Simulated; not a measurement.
PbI2 (model structure, started from the CdCl2 type, R-3m, No. 166, 3 atoms in the cell) was calculated with PBE (plane waves, PAW).

Numerical settings: plane-wave cutoff 500 eV, 10×10×10 k mesh, Fermi–Dirac smearing 0.05 eV, scalar-relativistic PAW data made under PBE.

Cell (relaxed at this level):

```yaml
crystal:
  lattice:
    - [2.33682, 1.34916, 7.83858]
    - [-2.33682, 1.34916, 7.83858]
    - [0.00000, -2.69833, 7.83858]
  atoms:
    - { symbol: Pb, position: [0.00000, 0.00000, 0.00000] }
    - { symbol: I, position: [0.25427, 0.25427, 0.25427] }
    - { symbol: I, position: [0.74573, 0.74573, 0.74573] }
```

### Question
What does this level give for the band gap?

### Answer

band gap: 2.44 eV (on the SCF k mesh)

Note: the cell has widely spaced layers and the level no dispersion term, so their spacing and the moduli can rest on weak binding.

Spin–orbit coupling is not included; with these elements it can move the gap by several tenths of an eV or more.

A model structure was made by putting elements into a prototype or built by hand; here it ended with the formula and space group of a phase in our tables.
